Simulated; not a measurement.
Given:

```yaml
crystal:
  lattice:
    - [3.43402, 0.00000, 0.02301]
    - [-1.71701, 2.97395, -0.01150]
    - [0.08931, 0.00000, 13.32941]
  atoms:
    - { symbol: Te, position: [0.66060, 0.33265, 0.38622] }
    - { symbol: Te, position: [0.32796, 0.66735, 0.88622] }
    - { symbol: Te, position: [0.33940, 0.66735, 0.61378] }
    - { symbol: Te, position: [0.67204, 0.33265, 0.11378] }
    - { symbol: Mo, position: [0.66702, 0.33404, 0.75000] }
    - { symbol: Mo, position: [0.33298, 0.66596, 0.25000] }
```

No spin polarisation.

Level of theory: PBEsol-D3(BJ), scalar-relativistic without spin-orbit coupling. k-mesh 11×11×3 (Γ-centred); smearing 0.05 eV (Fermi–Dirac).

Question: Predict the stress and space group.

Answer: 
- Stress (xx, yy, zz, yz, xz, xy; compression positive) = (0.00, 0.01, 0.02, 0.00, -0.65, 0.00) GPa
- Space group = C2/c (No. 15)

The cells carry an imposed strain or load. Whether these cells are dynamically stable was not tested. The cell was made from MoTe2 (space group P6_3/mmc, No. 194; layered, stacked along the Cartesian z axis) by this change: tensor shear ε_xz = +0.67 %.
